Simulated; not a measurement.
Tetragonal perovskite PbTiO3 was calculated with RPBE (PAW).

Settings: plane-wave cutoff 520 eV, 10×10×8 k mesh (along the axes of the cell as run), Fermi–Dirac smearing 0.01 eV, no spin polarisation, scalar-relativistic PAW data made under PBE.

Response to compression and expansion:

Shape and atoms are relaxed at each volume.

```csv
V (Å³/atom),P (GPa),direct gap at Γ (eV),smallest gap on the k mesh (eV),c (Å)
14.405,1.75,3.146,2.057,4.842
14.705,0.82,3.146,2.103,4.932
15.005,-0.01,3.148,2.151,5.016
15.305,-0.74,3.153,2.199,5.098
15.605,-1.35,3.161,2.246,5.175
```

The fundamental gap (2.15 eV at the equilibrium volume, with added k points) lies elsewhere than Γ–Γ.

Note: the cell is over a tenth larger than the published one: the level's own overestimate first of all, though another phase or state, or a fault of the published cell, is possible; the bulk modulus comes from volumes at which shape and atoms were relaxed.

Spin–orbit coupling is not included; with these elements it can move the gap by several tenths of an eV or more.
